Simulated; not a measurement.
Consider this model of amorphous Mo$_{30}$N$_{15}$.

```yaml
crystal:
  lattice:
    - [7.77461, 0.26541, -0.29165]
    - [0.26541, 8.91967, 0.04333]
    - [-0.29165, 0.04333, 8.33718]
  atoms:
    - { symbol: Mo, position: [0.46309, 0.09359, 0.91721] }
    - { symbol: Mo, position: [0.10869, 0.16826, 0.95793] }
    - { symbol: Mo, position: [0.90412, 0.65764, 0.29330] }
    - { symbol: Mo, position: [0.01297, 0.42132, 0.51463] }
    - { symbol: Mo, position: [0.38557, 0.61596, 0.63203] }
    - { symbol: Mo, position: [0.64647, 0.38214, 0.44909] }
    - { symbol: Mo, position: [0.83842, 0.34613, 0.78646] }
    - { symbol: Mo, position: [0.50895, 0.41391, 0.90339] }
    - { symbol: Mo, position: [0.07794, 0.14098, 0.29568] }
    - { symbol: Mo, position: [0.81661, 0.01051, 0.83351] }
    - { symbol: Mo, position: [0.05759, 0.41207, 0.12944] }
    - { symbol: Mo, position: [0.75854, 0.25555, 0.12648] }
    - { symbol: Mo, position: [0.70322, 0.04620, 0.39019] }
    - { symbol: Mo, position: [0.35123, 0.97018, 0.20129] }
    - { symbol: Mo, position: [0.58051, 0.76738, 0.43831] }
    - { symbol: Mo, position: [0.03227, 0.14294, 0.62482] }
    - { symbol: Mo, position: [0.33614, 0.30630, 0.59985] }
    - { symbol: Mo, position: [0.41251, 0.00646, 0.57062] }
    - { symbol: Mo, position: [0.83685, 0.63933, 0.92986] }
    - { symbol: Mo, position: [0.29813, 0.54778, 0.33965] }
    - { symbol: Mo, position: [0.39866, 0.27066, 0.20489] }
    - { symbol: Mo, position: [0.15459, 0.85412, 0.43597] }
    - { symbol: Mo, position: [0.14136, 0.50265, 0.82497] }
    - { symbol: Mo, position: [0.88817, 0.75837, 0.61601] }
    - { symbol: Mo, position: [0.02825, 0.86651, 0.08299] }
    - { symbol: Mo, position: [0.18754, 0.87172, 0.77434] }
    - { symbol: Mo, position: [0.32870, 0.69501, 0.01569] }
    - { symbol: Mo, position: [0.60965, 0.54737, 0.18285] }
    - { symbol: Mo, position: [0.56848, 0.80410, 0.79586] }
    - { symbol: Mo, position: [0.66223, 0.85438, 0.10637] }
    - { symbol: N, position: [0.15075, 0.71741, 0.24302] }
    - { symbol: N, position: [0.66965, 0.21645, 0.88833] }
    - { symbol: N, position: [0.93427, 0.07735, 0.08445] }
    - { symbol: N, position: [0.47429, 0.75271, 0.21276] }
    - { symbol: N, position: [0.68187, 0.92423, 0.62347] }
    - { symbol: N, position: [0.29986, 0.45795, 0.04107] }
    - { symbol: N, position: [0.57977, 0.07907, 0.16319] }
    - { symbol: N, position: [0.56042, 0.42217, 0.67064] }
    - { symbol: N, position: [0.50608, 0.20127, 0.44450] }
    - { symbol: N, position: [0.25554, 0.10434, 0.75886] }
    - { symbol: N, position: [0.89677, 0.54893, 0.70013] }
    - { symbol: N, position: [0.94993, 0.00515, 0.45277] }
    - { symbol: N, position: [0.19804, 0.34064, 0.35046] }
    - { symbol: N, position: [0.83320, 0.43160, 0.28104] }
    - { symbol: N, position: [0.07987, 0.71455, 0.90729] }
```

Computed with PBE, scalar-relativistic without spin-orbit coupling (plane waves to 420 eV, PAW). Neutral PBE cell, which sets geometry, pressure and energy: sampling: a 2×2×2 Γ-centred mesh; Fermi-Dirac width 0.1 eV; no spin polarisation, though the count of electrons is odd. The usual formal charges leave 135 electrons over, so the level spacing at the Fermi energy parts defect or band states and needn't be the band gap.

Preparation: random packing, a CHGNet melt and quench, and a DFT relaxation. N atoms were pushed apart under 1.9 Å during the dynamics, to hinder bonds among them. The hot cell started wider than the set density and was brought back towards it in steps. It is the lowest in DFT energy of 2 quenches. It is a model cell: composition and starting density were chosen by hand, and all elements were melted together. No dispersion term was used. Its density started from a set value of 9.69 and ended at 8.89 g/cm³. Cooling (nominally 380 K/ps over its main leg) ran many orders faster than in experiment, which tends to leave more defects and strain. One small periodic cell is one sample of the glass; other quenches scatter about these values. Volume and shape were free in the relaxation.

Question: Give the pressure, the energy against reference phases and the spacing of the highest filled and lowest empty levels.

Answer: 
| Quantity | Result |
|---|---|
| Pressure on a 2×2×2 Γ-centred mesh | 3.1 kbar |
| Largest force and stress component on that mesh (the relaxation ran on one k-point at (1/4, 1/4, 1/4)) | 0.50 eV/Å and 0.6 GPa |
| Energy relative to MoN (P6_3mc) + bcc Mo (lowest mix at this level among the phases computed, not always the ambient ones) | 0.216 eV/atom |
| Level spacing at the Fermi energy on a 2×2×2 Γ-centred mesh (PBE) | within the smearing (under twice its width) |

Cut-offs for bonds: Mo-Mo 3.04 Å, Mo-N 2.50 Å, N-N 1.70 Å. Two cations that share two anions don't count as bonded, nor two that share one unless they lie closer than Mo-Mo 2.95 Å.
